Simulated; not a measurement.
## Variants of one calculation on Na3Y (Pm-3m, 4 atoms in the cell)

```yaml
crystal:
  lattice:
    - [4.93961, 0.00000, 0.00000]
    - [0.00000, 4.93961, 0.00000]
    - [0.00000, 0.00000, 4.93961]
  atoms:
    - { symbol: Na, position: [0.00000, 0.50000, 0.50000] }
    - { symbol: Na, position: [0.50000, 0.50000, 0.00000] }
    - { symbol: Na, position: [0.50000, 0.00000, 0.50000] }
    - { symbol: Y, position: [0.00000, 0.00000, 0.00000] }
```

Base run A: LDA (PW92), default PAW files made with PBE, self-consistent single point.

Its settings: basis.ecutwfc = 30.9 Ry; kpoints.mp_grid.grid = 6 6 6; kpoints.mp_grid.shift = 0.5 0.5 0.5; hamiltonian.xc = lda; hamiltonian.pseudopotentials = {kind: paw} (the program's default PAW files); scf.occupations.method = cold; scf.occupations.width = 0.01 Ry.

The starting cell was generated: these elements placed on a structure prototype, without a prior relaxation; it need not be a known phase or ordering of this composition. Its lattice was rescaled by a random factor within 2.5 % of one. The program's pressure includes its estimate of the finite-basis (Pulay) stress.

ΔF is the free energy per atom less that of run A. A dash stands where there is no value to compare (another energy zero or no entropy term, no result, no spin, no clean gap, or a mesh too coarse for one). Total energies depend on the potentials, the functional and any Hubbard or dispersion term, so they are compared only between runs that share all of them.

Run A gave: pressure (GPa) 0.61; k-points 10.

Runs:
- B: scf.occupations.width: 0.01 Ry → 0.011 Ry
- C: scf.occupations.width: 0.01 Ry → 0.0037 Ry
- D: hamiltonian.xc: lda → pbe; hamiltonian.pseudopotentials: {kind: paw} (the program's default PAW files) → {kind: paw}, with the files named one by one [PBE]
- E: hamiltonian.xc: lda → pbe; magnetization.noncollinear: default → true; magnetization.spin_orbit: default → true [PBE with spin-orbit coupling]
- F: crystal.symmetry.detect: default → false
- G: kpoints.mp_grid.grid: 6 6 6 → 3 3 3
- H: scf.convergence.dr2_threshold: default (1e-07 eV) → 1e-05 eV
- I: scf.mixing.algorithm: default (the program chose MSR1) → anderson; scf.mixing.beta: default → 0.02
- J: scf.mixing.algorithm: default (the program chose MSR1) → broyden
- K: scf.algorithm: default → direct_min

Problem. What does run C change against A?

Solution. The free energy rises by 2.0 meV/atom and the pressure moves little (0.61 to 0.60 GPa).

Problem. What does run D change against A?

Solution. The pressure goes from 0.61 to 2.39 GPa.

```
run  ΔF (meV/atom)  pressure (GPa)  k-points
---  -------------  --------------  --------
A             0.00            0.61        10
B            -0.38            0.60        10
C             2.00            0.60        10
D                –            2.39        10
E                –            2.39        10
F             0.00            0.61       108
G             -5.2            0.37         4
H             0.00            0.61        10
I             0.00            0.61        10
J             0.00            0.61        10
K             0.00            0.61        10
```

Keys are those of the program.
